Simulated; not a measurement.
This concerns the strain energy of Zn, cell A over cell B. The value is E(A) − E(B), in meV per atom.

A: Zn (hcp, P6₃/mmc), 2 atoms in the cell, strained: lattice held at the given values, k-point mesh 19×19×10 on the run's own vectors.
```xyz
2
Lattice="2.7995 0.0000 0.0000 -1.3997 2.4244 0.0000 0.0000 0.0000 4.4791" Properties=species:S:1:pos:R:3 pbc="T T T"
Zn     0.0000     0.0000     0.0000
Zn     0.0000     1.6163     2.2396
```

B: Zn (hcp, P6₃/mmc), 2 atoms in the cell, strained: lattice held at the given values, k-point mesh 20×20×9 on the run's own vectors.
```yaml
crystal:
  lattice:
    - [2.66433, 0.00000, 0.00000]
    - [-1.33217, 2.30738, 0.00000]
    - [0.00000, 0.00000, 4.94500]
  atoms:
    - { symbol: Zn, position: [0.00000, 0.00000, 0.00000] }
    - { symbol: Zn, position: [0.33333, 0.66667, 0.50000] }
```

Computed with an electronic-structure code (plane waves, PAW), its PAW set soft_1, cutoff 420 eV, 500 eV for r2SCAN. The structures are at rest with PBE, within the held lattices; other levels are single points on them. Neutral cells; Fermi-Dirac smearing of at most 0.10 eV in the solids, energies taken to zero width. The lattices are those relaxed with PBE or held as stated, so at other levels the solids can be strained, which adds to the spread. A dispersion term (D3(BJ), or D4 for r2SCAN) was computed beside these levels and is taken off wherever the name lacks it. Nuclei at rest; no vibrational terms.

Task: What value does r2SCAN give?

Result: 22 meV/atom for A less B, so Zn (hcp, P6₃/mmc) (B) lies lower.

Task: How does the value move with the functional?

Result: 
| Method | value (meV/atom) | less r2SCAN |
|---|---|---|
| PBE | 17 | -5 |

The levels span 5 meV/atom, from PBE (17) to r2SCAN (22).

The program is a first-principles code.
